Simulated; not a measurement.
Take BP in the zinc blende structure (space group F-43m, No. 216; a = 4.548 Å) as the base.

Structures relaxed with PBE (plane waves to 420 eV, PAW, scalar-relativistic without spin-orbit coupling), earlier PAW set.

Base:

Simulated powder pattern, Cu Kα1, λ = 1.54056 Å (kinematic, ideal powder, no thermal factors, no anomalous dispersion; the 14 strongest lines at most, above 2 %, up to 2θ = 90°):

| 2θ (°) | I/Imax (%) | hkl |
|---|---|---|
| 34.12 | 100 | (111) |
| 39.60 | 25 | (200) |
| 57.24 | 43 | (220) |
| 68.35 | 35 | (311) |
| 71.84 | 5.8 | (222) |
| 85.29 | 7.1 | (400) |

It is then changed as follows: Li replaces 25.0 % of the B, ordered in a cell of 8 atoms (starting symmetry I-42m) and fully relaxed.

Starting cell:

```xyz
8
Lattice="0.0000 -4.8335 0.0000 0.0000 0.0000 -4.8335 4.8335 2.4167 2.4167" Properties=species:S:1:pos:R:3 pbc="T T T"
P      3.6251    -1.2084    -1.2084
P      3.6251     1.2084     1.2084
P      1.2084    -1.2084    -3.6251
P      1.2084    -3.6251    -1.2084
B      0.0000     0.0000     0.0000
Li     0.0000    -2.4167    -2.4167
B      2.4167    -2.4167     0.0000
B      2.4167     0.0000    -2.4167
```

How do the reflections move or split?


Simulated powder pattern, Cu Kα1, λ = 1.54056 Å (kinematic, ideal powder, no thermal factors, no anomalous dispersion; the 14 strongest lines at most, above 2 %, up to 2θ = 90°):

```
2θ (°)  I/Imax (%)    hkl
------  ----------  -----
17.50          7.3  (002)
21.34          9.0  (101)
32.89          100  (112)
35.43           10  (004)
39.46           14  (200)
45.29          7.3  (211)
45.50          4.9  (114)
54.06           26  (204)
57.03           11  (220)
62.01           11  (116)
67.42           16  (312)
68.96          3.8  (224)
88.86          3.5  (411)
89.22          5.9  (316)
```

The indices refer to each structure's own conventional cell; one index is shown for lines that coincide. The space group is now I-42m (No. 121).

Each cell is one ordered arrangement of few atoms, which overstates ordering effects compared with a random alloy. Stability against distortions was not tested. The final runs are not spin-polarised.

The program is an electronic-structure code.
